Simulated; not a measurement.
**What uniaxial stress, 0.5 GPa compression along z does to TaS2**

Consider TaS2 in the CdI2 type structure (space group P-3m1, No. 164; a = 3.2778 Å, c = 5.5876 Å; layered, stacked along the Cartesian z axis; relaxed with 0.1 eV smearing). Axes: x lies along a and z along c of the hexagonal cell.

The change: uniaxial stress, 0.5 GPa compression along z; all other stress components relax to zero.

Method: plane-wave PAW DFT at the PBEsol-D3(BJ) level (unnamed code 420 eV), scalar-relativistic without spin-orbit coupling, earlier PAW set. k-mesh 20×20×11 (Γ-centred); smearing 0.1 eV (Fermi–Dirac).

The space group remains P-3m1 (No. 164) and the shortest interatomic distance is nearly the same (244.4 pm under load, 244.5 pm before). The energy stays essentially unchanged and the band gap remains zero. The strain response (xx, yy, zz) is (+0.05, +0.05, −0.54) %.

Final structure:

```yaml
crystal:
  lattice:
    - [3.27936, 0.00000, 0.00000]
    - [-1.63968, 2.84001, 0.00000]
    - [0.00000, 0.00000, 5.55743]
  atoms:
    - { symbol: Ta, position: [0.00000, 0.00000, 0.00000] }
    - { symbol: S, position: [0.33333, 0.66667, 0.27822] }
    - { symbol: S, position: [0.66667, 0.33333, 0.72178] }
```

Cost of the whole job for the changed cell (relaxation, final SCF and bands): around 2.3 core-minutes (rough).

The three-atom cell is the undistorted 1T form: it can't hold the charge-density wave that real 1T-TaS2 develops on cooling. Stability under load was not tested beyond the relaxation. The final runs are not spin-polarised. An odd electron count without spin: TaS2.
